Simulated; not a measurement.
**CuAu under a change: uniaxial strain ε_xx = +5.77 %**

Take CuAu (space group P4/mmm, No. 123; a = 2.869 Å, c = 3.645 Å; relaxed with 0.1 eV smearing) as the base. Axes: x, y, z lie along a, b, c of the conventional cell.

One thing is altered: the cell is stretched by 5.77 % along x with no lateral relaxation, atoms relaxed at fixed cell.

Computed with PBE, no spin-orbit coupling. Settings: 20×20×16 k-points, 0.1 eV Fermi–Dirac smearing.

| quantity | base | changed | shift |
|---|---|---|---|
| volume per atom | 15.01 Å³ | 15.87 Å³ | +0.866 Å³ |
| space group | P4/mmm (No. 123) | Pmmm (No. 47) | – |
| energy relative to the base (free energy F) | 0 meV/atom | +21 meV/atom | +21 meV/atom |
| pressure (mean of the normal stresses, compression positive) | 0.0 GPa | -6.6 GPa | -6.6 GPa |
| band gap | zero | zero | – |
| stress (xx, yy, zz, yz, xz, xy; compression positive) | – | (-7.2, -6.0, -6.6, 0.0, 0.0, 0.0) GPa | – |

Final structure:

```
CuAu
1.0
    3.03497     0.00000     0.00000
    0.00000     2.86941     0.00000
    0.00000     0.00000     3.64523
Cu Au
1 1
Direct
  0.50000   0.50000   0.50000
  0.00000   0.00000   0.00000
```

Cost of the whole job for the changed cell (relaxation, final SCF and bands): about 100 core-seconds (a rough figure).

Stability against distortions was not tested. All final runs are without spin polarisation.
